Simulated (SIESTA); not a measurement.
Input and output of a self-consistent single point for BeO (P6_3mc, 8 atoms in the cell) (SIESTA).

Method: GGA PBE, numerical atomic orbitals DZP, PseudoDojo PBE standard norm-conserving potentials (rewritten from UPF to PSML) (SIESTA).

The change in words: lattice scaled by 0.98. Reference geometry:
```
CELL_PARAMETERS angstrom
      2.74366     0.00000     0.00000
     -1.37183     2.37608     0.00000
      0.00000     0.00000     8.98205
ATOMIC_POSITIONS crystal
  Be 0.00000 0.00000 0.00000
  Be 0.00000 0.00000 0.50000
  Be 0.66667 0.33333 0.75018
  Be 0.33333 0.66667 0.25018
  O  0.00000 0.00000 0.81216
  O  0.00000 0.00000 0.31216
  O  0.66667 0.33333 0.56329
  O  0.33333 0.66667 0.06329
```

Reference input (self-consistent single point, DFT, GGA PBE, numerical atomic orbitals DZP, PseudoDojo PBE standard norm-conserving potentials (rewritten from UPF to PSML)): XC.functional = GGA; XC.authors = PBE; potentials = PseudoDojo PBE standard; PAO.BasisSize = DZP; PAO.EnergyShift = 0.01 Ry; MeshCutoff = 400 Ry; kgrid.MonkhorstPack = 7 7 2; OccupationFunction = MP; OccupationMPOrder = 0; ElectronicTemperature = 3156.43 K; PAO.Polarization.NonPerturbative = true; MaxSCFIterations = 150. This run's input differs from it in these lines:

```diff
@@ -10,7 +10,7 @@
 %endblock ChemicalSpeciesLabel
-LatticeConstant              2.743664 Ang
+LatticeConstant              2.688791 Ang
 %block LatticeVectors
      1.000000000    0.000000000    0.000000000
-    -0.500000000    0.866025505    0.000000000
-     0.000000000    0.000000000    3.273743797
+    -0.499999814    0.866025288    0.000000000
+     0.000000000    0.000000000    3.273743478
 %endblock LatticeVectors
@@ -19,9 +19,9 @@
      0.000000000    0.000000000    0.000000000  1
-     0.000000000    0.000000000    4.491026500  1
-     1.371833372    0.792026875    6.738156520  1
-    -0.000001372    1.584056125    2.247130020  1
-     0.000000000    0.000000000    7.294864164  2
-     0.000000000    0.000000000    2.803837664  2
-     1.371833372    0.792026875    5.059500634  2
-    -0.000001372    1.584056125    0.568474134  2
+     0.000000000    0.000000000    4.401206000  1
+     1.344397011    0.776186224    6.603393434  1
+    -0.000001011    1.552374776    2.202187434  1
+     0.000000000    0.000000000    7.148966930  2
+     0.000000000    0.000000000    2.747760930  2
+     1.344397011    0.776186224    4.958310655  2
+    -0.000001011    1.552374776    0.557104655  2
 %endblock AtomicCoordinatesAndAtomicSpecies
```

Output (repeated stretches shortened):

```
        iscf     Eharris(eV)        E_KS(eV)     FreeEng(eV)     dDmax    Ef(eV) dHmax(eV)
   scf:    1    -3279.789580    -3327.633867    -3327.633867  0.818608-10.396600  3.610560
   scf:    2    -3329.311528    -3328.602157    -3328.602157  0.082850-10.096291  1.485471
   scf:    3    -3328.831921    -3328.773428    -3328.773428  0.065563 -9.645161  0.969568
   scf:    4    -3328.787862    -3328.781497    -3328.781497  0.091475 -9.038427  0.030844
   scf:    5    -3328.781489    -3328.781528    -3328.781528  0.002732 -9.050610  0.010223
   scf:    6    -3328.781547    -3328.781538    -3328.781538  0.000302 -9.050017  0.006902
   scf:    7    -3328.781552    -3328.781547    -3328.781547  0.000444 -9.050903  0.000333
   scf:    8    -3328.781547    -3328.781547    -3328.781547  0.000033 -9.051020  0.000202
SCF Convergence by DM+H criterion
max |DM_out - DM_in|         :     0.0000328935
max |H_out - H_in|      (eV) :     0.0002020959
SCF cycle converged after 8 iterations

Using DM_out to compute the final energy and forces

siesta: E_KS(eV) =            -3328.7815

siesta: E_KS - E_eggbox =     -3328.7815

siesta: Atomic forces (eV/Ang):
     1    0.000007   -0.000009    0.141720
     2   -0.000007    0.000009    0.141720
     3    0.000012   -0.000012   -0.051398
     4   -0.000012    0.000012   -0.051398
     5    0.000034   -0.000015    0.199909
     6   -0.000034    0.000015    0.199909
     7   -0.000073    0.000031   -0.297156
     8    0.000073   -0.000031   -0.297156
   Tot   -0.000000   -0.000000   -0.013850
   Max    0.297156
   Res    0.112172    sqrt( Sum f_i^2 / 3N )
   Max    0.297156    constrained

   [... lines left out ...]
siesta: FreeEng =     -3328.781547
   [... lines left out ...]
siesta:    -0.039257    0.000203   -0.000000
siesta:     0.000203   -0.039022    0.000000
siesta:    -0.000000    0.000000   -0.024401

siesta: Cell volume =         55.112024 Ang**3

siesta: Pressure (static):
siesta:                Solid            Molecule  Units
siesta:           0.00037277          0.00033588  Ry/Bohr**3
siesta:           0.03422653          0.03083885  eV/Ang**3
siesta:          54.83694140         49.40928243  kBar
```

The run converged in 8 iterations. Against the reference run the free energy goes down by 11.2 meV/atom, the pressure goes from -6.00 to 5.48 GPa, the largest force goes from 0.285 to 0.297 eV/Å and the gap on the k-mesh goes from 6.929 to 7.547 eV. The energy change is not a reliable effect of the compression: the pressures at the two volumes are of opposite sign and nearly cancel, so they imply a much smaller change. The real-space grid also changed, from 30 × 30 × 120 to 30 × 30 × 108 points, and its error (the egg-box effect) can be as large as the energy difference; the forces can carry some of it too.

The starting cell was generated: these elements placed on a structure prototype, without a prior relaxation; it need not be a known phase or ordering of this composition. Its lattice was rescaled by a random factor within 2.5 % of one. For this run, on top of that: lattice scaled by 0.98. Values carry the incompleteness of an atom-centred basis. With a pressure of about 5 GPa the cell is away from its equilibrium volume at this level.
